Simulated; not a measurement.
Start from BeSe in the zinc blende structure (space group F-43m, No. 216; a = 5.1776 Å). Axes: x, y, z lie along the cube axes.

All numbers come from DFT with PBE, PAW potentials and a 420 eV plane-wave cutoff, no SOC.

Now apply this change: the cell is compressed by 3.00 % along z with no lateral relaxation; the atoms relax in the strained cell.

**Question.** Predict the stress tensor and what it implies for the stiffness.

**Answer.** Stress of the strained cell less that of the base (GPa, compression positive):
```
   1.65    0.00    0.00
   0.00    1.65    0.00
   0.00    0.00    3.95
```

Then −Δσ_ii/ε with ε = -0.0300 gives secant stiffness values (nonlinear terms included at this strain): C33 ≈ 132 GPa, C13 ≈ 55 GPa and C23 ≈ 55 GPa.

As a check, the harmonic strain energy −½ V₀ Δσ:ε is 6.4 meV/atom; the computed energy rise is 6.4 meV/atom.

Stability against distortions was not tested.
